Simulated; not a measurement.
# Ti3Al, response to strain

Consider Ti₃Al (space group P6_3/mmc, No. 194; a = 5.755 Å, c = 4.655 Å). Axes: x lies along a and z along c of the hexagonal cell.

Strains are applied to the cell and any free atomic positions relax; under biaxial strain the out-of-plane vector relaxes too; under stress the whole cell relaxes.

Calculations: PBE, scalar-relativistic without spin-orbit coupling, earlier PAW set.

Notes on the quantities. pressure: mean of the normal stresses, compression positive; energy relative to the base: free energy F.

| variant | pressure | energy relative to the base | space group | volume per atom |
|---|---|---|---|---|
| base | 0.0 GPa | 0 meV/atom | P6_3/mmc (No. 194) | 16.69 Å³ |
| biaxial strain +1.27 %, plane normal [001], relaxed out of plane | -1.9 GPa | +3.8 meV/atom | P6_3/mmc (No. 194) | 16.99 Å³ |
| isotropic strain −0.77 % | 2.8 GPa | +3.3 meV/atom | P6_3/mmc (No. 194) | 16.31 Å³ |
| isotropic strain −0.60 % | 2.1 GPa | +2.0 meV/atom | P6_3/mmc (No. 194) | 16.39 Å³ |
| isotropic strain +5.76 % | ___ | ___ | P6_3/mmc (No. 194) | 19.74 Å³ |
| uniaxial strain ε_zz = −1.49 % | 1.9 GPa | +2.7 meV/atom | P6_3/mmc (No. 194) | 16.44 Å³ |
| uniaxial strain ε_zz = −0.42 % | 0.5 GPa | +0.2 meV/atom | P6_3/mmc (No. 194) | 16.62 Å³ |
| uniaxial stress, 2 GPa tension along z | – | +1.1 meV/atom | P6_3/mmc (No. 194) | 16.78 Å³ |
| tensor shear ε_xy = −0.72 % | 0.0 GPa | +0.5 meV/atom | P2_1/m (No. 11) | 16.69 Å³ |

Complete the table.


- isotropic strain +5.76 %, pressure: -13.9 GPa
- isotropic strain +5.76 %, energy relative to the base: +152 meV/atom

Beyond what the load breaks, stability against distortions was not tested. The final runs are not spin-polarised.
